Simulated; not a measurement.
**Smallest direct gap on the k points sampled of fluorite HfO₂ (high-temperature phase) at several levels of theory**

No measured value is used here.

```json
[
 {"level (code)": "LDA+SOC", "value (eV)": "3.56", "cell (Å³/atom)": "10.92"},
 {"level (code)": "BLYP", "value (eV)": "3.85", "cell (Å³/atom)": "10.92"},
 {"level (code)": "PBE+SOC", "value (eV)": "3.75", "cell (Å³/atom)": "11.03"},
 {"level (code)": "PBEsol+SOC", "value (eV)": "3.70", "cell (Å³/atom)": "10.68"},
 {"level (code)": "RPBE", "value (eV)": "3.89", "cell (Å³/atom)": "10.92"},
 {"level (code)": "r²SCAN+SOC", "value (eV)": "4.31", "cell (Å³/atom)": "10.78"},
 {"level (code)": "B3LYP (VWN-RPA form)", "value (eV)": "5.69", "cell (Å³/atom)": "11.04"},
 {"level (code)": "HSE06+SOC", "value (eV)": "5.38", "cell (Å³/atom)": "10.92"},
 {"level (code)": "PBE0", "value (eV)": "6.16", "cell (Å³/atom)": "10.78"},
 {"level (code)": "r²SCAN0", "value (eV)": "6.47", "cell (Å³/atom)": "10.92"},
 {"level (code)": "Hartree–Fock", "value (eV)": "13.91", "cell (Å³/atom)": "11.00"}
]
```

Computed values are for a static lattice. Spin–orbit coupling is included only where a level's name says +SOC; with heavier elements it mostly lowers gaps and can invert bands.  LDA+SOC, BLYP, PBE+SOC, PBEsol+SOC, RPBE, r²SCAN+SOC, B3LYP (VWN-RPA form), HSE06+SOC, PBE0, r²SCAN0, Hartree–Fock: symmetry holds this phase in the static calculation, where it need not be a minimum. Values are at the level's own relaxed cell; LDA+SOC at a fixed cell, not relaxed at this level and not confirmed as the measured one; BLYP at a fixed cell, not relaxed at this level and not confirmed as the measured one; RPBE at a fixed cell, not relaxed at this level and not confirmed as the measured one; HSE06+SOC at a fixed cell, not relaxed at this level and not confirmed as the measured one; r²SCAN0 at a fixed cell, not relaxed at this level and not confirmed as the measured one. Cutoffs and k meshes differ between the levels. The program's density-functional and Hartree–Fock values are scalar-relativistic unless marked +SOC, with PAW data made under PBE.

The program is a first-principles code.
